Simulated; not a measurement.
Zn: uniaxial strain ε_zz = +1.50 %

Base system: Zn in the hcp (Mg type) structure (space group P6_3/mmc, No. 194; a = 2.6129 Å, c = 4.7815 Å; relaxed with 0.1 eV smearing). Axes: x lies along a and z along c of the hexagonal cell.

It is then changed as follows: uniaxial strain ε_zz = +1.50 %, all other strain components held at zero, atoms relaxed at fixed cell.

Computed with DFT with PBEsol, PAW potentials and a 420 eV plane-wave cutoff, without spin-orbit coupling. Settings: 25×25×13 k-points, 0.1 eV Fermi–Dirac smearing. The relaxed cell of Zn is very sensitive to these two: with 20×20×10 k-points and 0.05 eV smearing it comes out at a = 2.636 Å, c = 4.657 Å, a larger change in c than the strain applied here. The stresses and energy may therefore shift with mesh and smearing too.

```csv
quantity,base,changed,shift
volume per atom,14.14 Å³,14.35 Å³,+0.21 Å³
shortest interatomic distance,2.613 Å,2.613 Å,0.000 Å
energy relative to the base (free energy F),0 meV/atom,+0.9 meV/atom,+0.9 meV/atom
"pressure (mean of the normal stresses, compression positive)",0.0 GPa,-1.0 GPa,-1.0 GPa
band gap,zero,zero,–
"stress (xx, yy, zz, yz, xz, xy; compression positive)",–,"(-0.8, -0.8, -1.3, 0.0, 0.0, 0.0) GPa",–
```

Final structure:

```
Zn
1.0
    2.61293     0.00000     0.00000
   -1.30646     2.26286     0.00000
    0.00000     0.00000     4.85318
Zn
2
Direct
  0.66667   0.33333   0.75000
  0.33333   0.66667   0.25000
```

Cost of the whole job for the changed cell (relaxation, final SCF and bands): around 25 core-seconds (rough).

Whether these cells are dynamically stable was not tested.
